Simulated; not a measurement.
# GaSb: response to strain

The reference is GaSb in the zinc blende structure (space group F-43m, No. 216; a = 6.111 Å). Axes: x, y, z lie along the cube axes.

Strains are applied to the cell and any free atomic positions relax; under biaxial strain the out-of-plane vector relaxes too.

Method: PBEsol/PAW, no spin-orbit coupling.

| case | band gap | shortest interatomic distance |
|---|---|---|
| base | zero | 2.646 Å |
| biaxial strain −1.63 %, plane normal [110], relaxed out of plane | 0.09 eV | [?] |
| isotropic strain −1.61 % | 0.35 eV | 2.604 Å |
| isotropic strain −1.59 % | 0.35 eV | 2.604 Å |
| isotropic strain +1.16 % | zero | 2.677 Å |
| uniaxial strain ε_zz = −3.04 % | 0.10 eV | [?] |

What belongs in the blanks?


- biaxial strain −1.63 %, plane normal [110], relaxed out of plane, shortest interatomic distance: 2.618 Å
- uniaxial strain ε_zz = −3.04 %, shortest interatomic distance: 2.620 Å

Spin-orbit coupling, missing from the scalar runs, can matter with Sb. Stability against distortions was not tested. All final runs are without spin polarisation. The zero gap of unstrained GaSb is PBEsol's underestimate: the real crystal is a semiconductor with a direct gap.
